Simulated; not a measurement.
Take TiO2 in the anatase structure (space group I4_1/amd, No. 141; a = 3.770 Å, c = 9.552 Å) as the base.

Now apply this change: the cell is scaled by 0.9536 in all directions; the atoms relax in the strained cell.

Levels (PAW): PBEsol (420 eV, no spin-orbit coupling); r2SCAN (500 eV, no spin-orbit coupling); HSE06 (420 eV, no SOC).

One geometry, relaxed with PBEsol, under each level:

| level | band gap | lowest conduction level above the VBM at special points | pressure |
|---|---|---|---|
| PBEsol | 2.21 eV | Γ 2.21 eV; M 2.68 eV; S₀ 3.63 eV; S 3.63 eV | 39.42 GPa |
| r2SCAN | 2.70 eV | Γ 2.70 eV; M 3.16 eV; S₀ 4.09 eV; S 4.09 eV | 43.21 GPa |
| HSE06 | 3.83 eV | Γ 3.83 eV; M 4.35 eV; S₀ 5.33 eV | – |

Single points use the geometry relaxed with PBEsol. Their cutoffs differ, which shifts pressures a little. HSE06 gaps are upper bounds (no full band path). No phonon test of stability was made. All final runs are without spin polarisation.
